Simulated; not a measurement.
**How the lattice parameter c of Ta2N (P-31m, No. 162; structure not from a measured cell) moves with the method**

No measured value is used here.

Problem. Put these levels in order of the lattice parameter c that they give for Ta2N (P-31m, No. 162; structure not from a measured cell), smallest first: LDA, PBE, PBE-D3(BJ).

Solution. LDA (4.884 Å), PBE-D3(BJ) (4.921 Å), PBE (4.956 Å)

Density-functional levels without +SOC have no spin–orbit coupling. PBE, LDA, PBE-D3(BJ): the relaxation could not lower the start's symmetry, so the cell can be a saddle point above a distorted one. The program's density-functional and Hartree–Fock values are scalar-relativistic unless marked +SOC, with PAW data made under PBE.
